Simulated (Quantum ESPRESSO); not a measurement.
A self-consistent single point of AlN (P6_3mc, 8 atoms in the cell) with Quantum ESPRESSO.

Method: PBE, SSSP 1.1.2 precision (PBE) pseudopotentials (plane waves; Quantum ESPRESSO 7.5).

```
CELL_PARAMETERS angstrom
      3.09979     0.00000     0.00000
     -1.54990     2.68450     0.00000
      0.00000     0.00000    10.14792
ATOMIC_POSITIONS crystal
  Al 0.00000 0.00000 0.00000
  Al 0.00000 0.00000 0.50000
  Al 0.66667 0.33333 0.75018
  Al 0.33333 0.66667 0.25018
  N  0.00000 0.00000 0.81216
  N  0.00000 0.00000 0.31216
  N  0.66667 0.33333 0.56329
  N  0.33333 0.66667 0.06329
```

Reference input (self-consistent single point, DFT, PBE, plane waves, PseudoDojo standard norm-conserving (PBE) pseudopotentials): ecutwfc = 85 Ry; occupations = smearing; smearing = gaussian; degauss = 0.0036749 Ry; potentials = {Al: Al.upf, N: N.upf}; K_POINTS = automatic 6 6 2 0 0 0; conv_thr = 1e-09 Ry. This run's input differs from it in these lines:

```diff
@@ -15,3 +15,4 @@
    ntyp = 2
-   ecutwfc = 85
+   ecutwfc = 75
+   ecutrho = 600
    occupations = 'smearing'
@@ -24,4 +25,4 @@
 ATOMIC_SPECIES
-Al    26.9815  Al.upf
-N     14.0070  N.upf
+Al    26.9815  Al.pbe-n-kjpaw_psl.1.0.0.UPF
+N     14.0070  N.oncvpsp.upf
 ATOMIC_POSITIONS {crystal}
```

Output (repeated stretches shortened):

```
     Self-consistent Calculation

     iteration #  1     ecut=    75.00 Ry     beta= 0.70

---- Real-time Memory Report at c_bands before calling an iterative solver
           501 MiB given to the printing process from OS
           106 MiB allocation reported by mallinfo(arena+hblkhd)
------------------

     total energy              =    -240.78525593 Ry
     estimated scf accuracy    <       2.41436478 Ry

     iteration #  2     ecut=    75.00 Ry     beta= 0.70

---- Real-time Memory Report at c_bands before calling an iterative solver
           545 MiB given to the printing process from OS
   [... lines left out ...]

---- Real-time Memory Report at c_bands before calling an iterative solver
           563 MiB given to the printing process from OS
           168 MiB allocation reported by mallinfo(arena+hblkhd)
------------------

     total energy              =    -241.81919238 Ry
     estimated scf accuracy    <          1.0E-09 Ry

     iteration # 18     ecut=    75.00 Ry     beta= 0.70

---- Real-time Memory Report at c_bands before calling an iterative solver
           563 MiB given to the printing process from OS
           168 MiB allocation reported by mallinfo(arena+hblkhd)
------------------
     End of self-consistent calculation

     the Fermi energy is     9.4917 ev

!    total energy              =    -241.81919238 Ry
     estimated scf accuracy    <          2.3E-11 Ry
     smearing contrib. (-TS)   =      -0.00000000 Ry
     internal energy E=F+TS    =    -241.81919238 Ry

      -> PAW hartree energy AE =       9.49964249 Ry
      -> PAW hartree energy PS =      -9.48120507 Ry
      -> PAW xc energy AE      =    -148.07884307 Ry
      -> PAW xc energy PS      =       9.31829409 Ry
      -> total E_H with PAW    =      22.72783159 Ry
      -> total E_XC with PAW   =    -174.40691189 Ry

     convergence has been achieved in  18 iterations

     Forces acting on atoms (cartesian axes, Ry/au):

     atom    1 type  1   force =     0.00000000    0.00000000    0.01089808
   [... lines left out ...]

     Total force =     0.021512     Total SCF correction =     0.000001

          total   stress  (Ry/bohr**3)                   (kbar)     P=       17.83
   0.00017855   0.00000000   0.00000000           26.27        0.00        0.00
   0.00000000   0.00017855   0.00000000            0.00       26.27        0.00
   0.00000000   0.00000000   0.00000651            0.00        0.00        0.96

   JOB DONE.
```

The run converged in 18 iterations. Against the reference run the pressure goes from 1.65 to 1.78 GPa, the largest force moves little (0.279 to 0.280 eV/Å) and the gap on the mesh goes from 4.025 to 4.039 eV.

The starting cell was generated: these elements placed on a structure prototype, without a prior relaxation; it need not be a known phase or ordering of this composition. Its lattice was rescaled by a random factor within 2.5 % of one.

Cost on one core of a shared machine: roughly 3 min.
